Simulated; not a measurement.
Response to strain in V2Ga5

Consider V₂Ga₅ (space group P4/mbm, No. 127; a = 8.854 Å, c = 2.644 Å). Axes: x, y, z lie along a, b, c of the conventional cell.

Strains are applied to the cell and any free atomic positions relax; under biaxial strain the out-of-plane vector relaxes too.

Calculations: DFT with PBEsol, PAW potentials and a 420 eV plane-wave cutoff, no spin-orbit coupling.

Notes on the quantities. pressure: mean of the normal stresses, compression positive.

```csv
change,shortest interatomic distance,pressure,space group
base,2.607 Å,0.0 GPa,P4/mbm (No. 127)
"biaxial strain +0.38 %, plane normal [001], relaxed out of plane",2.613 Å,-0.7 GPa,P4/mbm (No. 127)
"biaxial strain +1.47 %, plane normal [001], relaxed out of plane",2.627 Å,-2.5 GPa,P4/mbm (No. 127)
isotropic strain −1.31 %,2.577 Å,5.6 GPa,P4/mbm (No. 127)
uniaxial strain ε_yy = −1.41 %,2.595 Å,1.8 GPa,Pbam (No. 55)
```

Without a gap, meshes like the base's 5×5×14 leave anisotropic stresses uncertain by several tenths of a GPa, and small strain energies with them. Whether these cells are dynamically stable was not tested. Seeded moments were not kept for the base. The final runs are not spin-polarised.
